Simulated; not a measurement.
## zinc-blende InSb: the defect In interstitial

Method: PBE, PAW (plane waves to 420 eV). Cell and caveats: 64-site cell; 2×2×2 shifted k-points; start: void with 4In nearest; no spin–orbit coupling; the functional closes the host's gap; energies good to tenths of an eV; relaxed from one start, so a lower configuration may exist.

Neighbours after relaxation, in Å: of the In atom: In 3.10, In 3.10, In 3.10, In 3.10.

Formation energies E_f are those of the neutral cell. Chemical conditions: In-rich (Δμ(In) = 0.00 eV; only phases computed here count, gases as isolated molecules at 0 K); Sb-rich (Δμ(In) = -0.25 eV; only phases computed here count, gases as isolated molecules at 0 K). Reference phases: In: tetragonal indium.

The name describes the start; the neighbours show where the atoms ended.

```tsv
charge	moment (μB)	largest move off a lattice site (Å)	E_f, In-rich (eV)	E_f, Sb-rich (eV)
0†	quenched	0.23	1.32	1.56
```

† Not settled in this cell, so no level is given: charge 0: a level filled in part.

Starting moments that weren't kept: charge 0 began with 1 μB and ended with 0.0.
